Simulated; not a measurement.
InP held on (001) GaAs takes an in-plane strain of -3.55 % and relaxes by +3.66 % along the normal; a/√2 of the free crystal is 4.215 Å.

Method: PBE (plane waves to 420 eV, PAW). No spin–orbit coupling. Its k-point mesh 8×8×5, Fermi–Dirac width 0.01 eV.

Find the Poisson ratio that this response implies and the critical thickness by Matthews and Blakeslee for 60° dislocations in a single layer, h = b (1 − ν/4) [ln(h/b) + 1] / [4π f (1 + ν)].

ε⊥/ε∥ = −2ν/(1 − ν) gives ν = 0.34 (an average over this finite strain, with about 0.1 % of mesh error in the strains). With b = a/√2 = 4.21 Å and f = 0.0355, iteration ends at h ≈ 14 Å. The formula is an equilibrium bound; grown layers often stay strained beyond it.
